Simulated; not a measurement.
Start of a relaxation of (GaAs)8/(MgS)2 zinc blende (110) superlattice on GaAs (MgS held in this type, which need not be the stable form) (the substrate's cell is 0.1 % off cubic on its mesh, so the two in-plane strains differ):

```yaml
crystal:
  lattice:
    - [4.06417, 0.00000, 0.00000]
    - [0.00000, 5.74176, 0.00000]
    - [0.00000, 0.00000, 20.26076]
  atoms:
    - { symbol: Ga, position: [0.00000, 0.00000, 0.00000] }
    - { symbol: As, position: [0.50000, 0.25000, 0.00000] }
    - { symbol: Ga, position: [0.50000, 0.50000, 0.10030] }
    - { symbol: As, position: [0.00000, 0.75000, 0.10030] }
    - { symbol: Ga, position: [0.00000, 0.00000, 0.20059] }
    - { symbol: As, position: [0.50000, 0.25000, 0.20059] }
    - { symbol: Ga, position: [0.50000, 0.50000, 0.30089] }
    - { symbol: As, position: [0.00000, 0.75000, 0.30089] }
    - { symbol: Ga, position: [0.00000, 0.00000, 0.40119] }
    - { symbol: As, position: [0.50000, 0.25000, 0.40119] }
    - { symbol: Ga, position: [0.50000, 0.50000, 0.50148] }
    - { symbol: As, position: [0.00000, 0.75000, 0.50148] }
    - { symbol: Ga, position: [0.00000, 0.00000, 0.60178] }
    - { symbol: As, position: [0.50000, 0.25000, 0.60178] }
    - { symbol: Ga, position: [0.50000, 0.50000, 0.70208] }
    - { symbol: As, position: [0.00000, 0.75000, 0.70208] }
    - { symbol: Mg, position: [0.00000, 0.00000, 0.80163] }
    - { symbol: S, position: [0.50000, 0.25000, 0.80163] }
    - { symbol: Mg, position: [0.50000, 0.50000, 0.90044] }
    - { symbol: S, position: [0.00000, 0.75000, 0.90044] }
```

Calculation: PBE (plane waves to 420 eV, PAW). Spin–orbit coupling is left out. Its k-point mesh 8×6×2, Fermi–Dirac width 0.01 eV.

Held fixed: cell quantities a, b, angles; free forces relaxed under 0.02 eV/Å.

Task: What does it relax into, and how much energy is released?

Result: The energy falls by 0.243 eV, and the end has space group Pmn2_1, which the start had and the run cannot lower.

```yaml
crystal:
  lattice:
    - [4.06417, 0.00000, 0.00000]
    - [0.00000, 5.74176, 0.00000]
    - [0.00000, 0.00000, 20.28614]
  atoms:
    - { symbol: Ga, position: [0.00000, 0.00531, 0.00493] }
    - { symbol: As, position: [0.50000, 0.24859, 0.99867] }
    - { symbol: Ga, position: [0.50000, 0.48453, 0.10056] }
    - { symbol: As, position: [0.00000, 0.73549, 0.10047] }
    - { symbol: Ga, position: [0.00000, 0.98782, 0.20047] }
    - { symbol: As, position: [0.50000, 0.23790, 0.20121] }
    - { symbol: Ga, position: [0.50000, 0.48790, 0.30128] }
    - { symbol: As, position: [0.00000, 0.73775, 0.30068] }
    - { symbol: Ga, position: [0.00000, 0.98790, 0.40079] }
    - { symbol: As, position: [0.50000, 0.23775, 0.40140] }
    - { symbol: Ga, position: [0.50000, 0.48782, 0.50161] }
    - { symbol: As, position: [0.00000, 0.73790, 0.50087] }
    - { symbol: Ga, position: [0.00000, 0.98453, 0.60152] }
    - { symbol: As, position: [0.50000, 0.23549, 0.60160] }
    - { symbol: Ga, position: [0.50000, 0.50531, 0.69715] }
    - { symbol: As, position: [0.00000, 0.74859, 0.70340] }
    - { symbol: Mg, position: [0.00000, 0.03848, 0.80330] }
    - { symbol: S, position: [0.50000, 0.28624, 0.79912] }
    - { symbol: Mg, position: [0.50000, 0.53848, 0.89878] }
    - { symbol: S, position: [0.00000, 0.78624, 0.90295] }
```
